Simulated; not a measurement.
For SrSnO3 (I4/mcm, No. 140, 10 atoms in the cell; start mp-12867; the tetragonal perovskite known at high temperature, not the orthorhombic room-temperature phase), PBE (plane waves, PAW) gives:

| Item | Value |
|---|---|
| lattice constant a | 5.734 Å |
| lattice parameter c | 8.336 Å |

**Question.** What does PBE-D4 (plane waves, PAW) give for the same quantities?

**Answer.** 
- lattice constant a: 5.695 Å (decreases by 0.7 %)
- lattice parameter c: 8.298 Å (drops by 0.5 %)

Changes are worked out from the printed values.

Unless a cell is named, each level is at its own relaxed cell (PBE 13.71, PBE-D4 13.46 Å³/atom).

Caveats: the relaxation could not lower the start's symmetry, so the cell can be a saddle point above a distorted one (PBE, PBE-D4). The program's density-functional and Hartree–Fock values are scalar-relativistic unless marked +SOC, with PAW data made under PBE.

A start named mp-… is a Materials Project structure, which need not be a measured phase.
